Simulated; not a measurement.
# BaS: strain along the normal

BaS (rock salt, Fm-3m, 31.726 Å³/atom at rest) under an equal strain ε in the (111) plane with the normal axis free, as in a coherent film. PBEsol in a plane-wave DFT program (PAW, default set), 420 eV, 9×9×9 Γ-centred mesh, Fermi-Dirac smearing 0.05 eV; ions are relaxed within the symmetry of each cell.

Here s stands for strain and y for normal strain.

| strain (%) | normal strain (%) |
|---|---|
| -2.50 | ? |
| -1.25 | 1.21 |
| -0.83 | 0.81 |
| -0.42 | 0.42 |
| 0.00 | 0.00 |
| 0.42 | -0.41 |
| 0.83 | -0.80 |
| 1.25 | -1.22 |

The 7 complete rows are fitted with a straight line, y against s. Means: s 0, y 0.001. About the means, the sum of products is -4.7224 and the sum of squares of s is 4.8556; the slope is their ratio. Least squares gives y = 0.001 - 0.9726·s. Residuals (row less fit): -0.007, 0.002, 0.011, -0.001, -0.003, 0.006, -0.005; standard error 0.007 (degrees of freedom: 5). The slope, -0.97 ± 0.00, is the elastic response of the normal axis.

Question: What does the fit predict for y at s = -2.50, and how far is the calculated value from it?

Answer: y = 0.001 - 0.9726 × (-2.50) = 2.433%. The calculation gives 2.39%, 0.043% below the prediction (1.2 % of the range of y in the table). The row lies outside the fitted rows, so this is an extrapolation. From the scatter of the fitted rows alone, a prediction at this place has a standard error of 0.011%, so the miss is 3.9 times that.

Rows are the converged runs of the series near zero and its far end; series whose fitted rows scatter by over a few per cent of the range, as at a crossing or softening among them, aren't shown in this form. Most that stay on the fit to the last digits aren't either.
